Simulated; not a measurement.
Worked example: self-consistent single point of ZrMnF6 (I4mm, 8 atoms in the cell) in the unnamed code.

Method of the run: PBEsol+U, default PAW files made with PBE (plane waves; the unnamed code).

```yaml
crystal:
  lattice:
    - [0.00000, 4.12654, 4.12654]
    - [4.12654, 0.00000, 4.12654]
    - [4.12654, 4.12654, 0.00000]
  atoms:
    - { symbol: Zr, position: [0.50606, 0.50606, 0.49394] }
    - { symbol: Mn, position: [0.00000, 0.00000, 0.00000], spin: 4.0 }
    - { symbol: F, position: [0.74500, 0.25500, 0.25500] }
    - { symbol: F, position: [0.25500, 0.74500, 0.74500] }
    - { symbol: F, position: [0.25500, 0.74500, 0.25500] }
    - { symbol: F, position: [0.74500, 0.25500, 0.74500] }
    - { symbol: F, position: [0.25500, 0.25500, 0.74500] }
    - { symbol: F, position: [0.74500, 0.74500, 0.25500] }
```
(The spins are starting values, not results.)

Reference input (self-consistent single point, DFT, PBEsol+U, plane waves, default PAW files made with PBE): basis.ecutwfc = 420 eV; kpoints.mp_grid.grid = 4 4 4; hamiltonian.xc = pbesol; hamiltonian.pseudopotentials = {kind: paw} (the program's default PAW files); hamiltonian.hubbard.sites = [{species: Mn, l: d, u_eff: 3.9}] eV; hamiltonian.hubbard.projectors = ortho-atomic; magnetization.spin_polarized = true; scf.occupations.method = fermi_dirac; scf.occupations.width = 0.05 eV. This run's input differs from it in these lines:

Unnamed-code input:
```diff
@@ -19,3 +19,4 @@
   mp_grid:
-    grid: [4, 4, 4]
+    grid: [3, 3, 3]
+    shift: [0.5, 0.5, 0.5]
 hamiltonian:
```

The program printed (abridged):

```
SCF iter   1: F=—  HF=-12826.174855 eV  |F-HF|=—  |Δ(HF+E_count)|=         —  Δρ=3.30e-1 (↑1.31e-1 ↓3.30e-1)  dr2=3.15e2  dr2_m=1.55e1  M=1.357 μB ∫|m|=1.375 μB  β_m=0.30  ethr=3.10e-3  ⟨swp⟩=6.5  Hψ=3602  notcnv=0
all-band conjugate gradients solve this SCF's bands
preconditioner: auto → none
   [... lines left out ...]
SCF iter  12: F=—  HF=-12808.264007 eV  |F-HF|=—  |Δ(HF+E_count)|=   6.47e-7  Δρ=7.54e-6 (↑7.54e-6 ↓7.31e-6)  dr2=2.46e-7  dr2_m=1.20e-9  M=5.000 μB ∫|m|=5.006 μB  β_m=0.88  ethr=7.29e-9  ⟨swp⟩=2.3  Hψ=1317  notcnv=0  defer=65
SCF iter  13: F=-12808.264008 eV  HF=-12808.264008 eV  |F-HF|=1.07e-8  |Δ(HF+E_count)|=   5.98e-7  Δρ=1.40e-6 (↑1.40e-6 ↓9.68e-7)  dr2=7.39e-9  dr2_m=3.93e-10  M=5.000 μB ∫|m|=5.006 μB  ethr=1.45e-10  ⟨swp⟩=11.6  Hψ=3971  notcnv=0
SCF 1 converged in 13 iterations: F = -12808.264008 eV  dr2 = 7.39e-9
Magnetization: 5.0000 μB (37.0000 up, 32.0000 down)
Absolute magnetization: 5.0058 μB (∫|ρ↑−ρ↓|, with the PAW one-centre terms)
Spin contamination: 0.0038 ħ² per cell (⟨S²⟩ above its minimum at these occupations)
Per-site moments (μB) at R_I (Å): [(0.015228030443942477, 0.8134536609424498), (4.234195142224056, 0.8681214836250001), (0.019218451705873087, 0.834332442955239), (0.019217985180795937, 0.834332442955239), (0.019218451705873073, 0.834332442955239), [...]
Free energy (F): -12808.264008 eV
Internal energy: -12808.264008 eV  (E = F + TS)
E sigma→0 (E₀):  -12808.264008 eV
Fermi energy:    4.053335 eV
--- Forces (eV/Å), atoms counted from 1 ---
  atom   1  Zr     0.00002956     0.00002956    -1.24227078
   [... lines left out ...]
--- Stress (GPa, compression-positive) ---
       -0.795041      -0.000777      -0.000681
       -0.000777      -0.795041      -0.000681
       -0.000681      -0.000681      -0.386918
  P = ⅓ Tr σ = -0.6590 GPa (-6.590 kbar)
  The stress holds the Pulay correction. Without it, at fixed plane waves, as pw.x and ABINIT print it: P = -1.2227 GPa
Occupation matrices written to occupation_matrices
```

The run converged in 13 iterations. 

The starting cell comes from a database of computed structures (which also holds hypothetical and non-ambient phases and stackings), without a prior relaxation at this level. Its lattice was rescaled by up to half a per cent. The Zr atom was moved a little off its site on purpose, which lowers the crystal's cubic symmetry to I4mm. With one magnetic atom in the cell only a parallel order is possible. With U or open f shells several self-consistent states can exist. Forces in this geometry exceed 1 eV/Å. The unnamed code's pressure includes its estimate of the finite-basis (Pulay) stress. Without the estimate this run gives -1.22 GPa.

The mesh has a lower symmetry than the crystal, so small forces and shears that the space group forbids can appear.

The reference input's 4×4×4 mesh gives the same energy (-12808.264 eV) and the same largest force (1.242 eV/Å) to the digits shown here.
